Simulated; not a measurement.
The reference is ZrO2 in the fluorite structure (space group Fm-3m, No. 225; a = 5.089 Å).

The values are results of r2SCAN (PAW; 500 eV plane waves; scalar-relativistic without spin-orbit coupling), earlier PAW set, not measurements.

For the base:

The valley order comes out as Γ 3.89 eV; a point along ⟨110⟩, about 0.8 Å⁻¹ from Γ 4.29 eV; X along ⟨100⟩ 4.29 eV; L along ⟨111⟩ 4.49 eV and the lattice parameter a is 5.089 Å.

Perturbation: cell and atoms relaxed at a pressure of 2.1 GPa.

**Question.** What happens to the valley order, lattice parameter a and hole mass?

**Answer.** The valley order (the lowest conduction-band minima on the path, energy above the VBM, named in the base's zone) changes from Γ 3.89 eV; a point along ⟨110⟩, about 0.8 Å⁻¹ from Γ 4.29 eV; X along ⟨100⟩ 4.29 eV; L along ⟨111⟩ 4.49 eV to Γ 3.91 eV; a point along ⟨110⟩, about 0.8 Å⁻¹ from Γ 4.32 eV; X along ⟨100⟩ 4.32 eV; L along ⟨111⟩ 4.53 eV; the lattice parameter a decreases by 0.014 Å (5.089 Å → 5.075 Å); the hole mass comes out as 0.28 mₑ along k, 3.0 mₑ across (at X).

The levels and masses belong to the bands next to the band gap. Load acts through the strain it causes; cell and atoms are relaxed under it. Masses are band curvatures over ±0.01 Å⁻¹ around the edge. Along k means along the line from Γ to the band edge. Whether these cells are dynamically stable was not tested. This is not the structure that ZrO2 has at room temperature and ambient pressure.
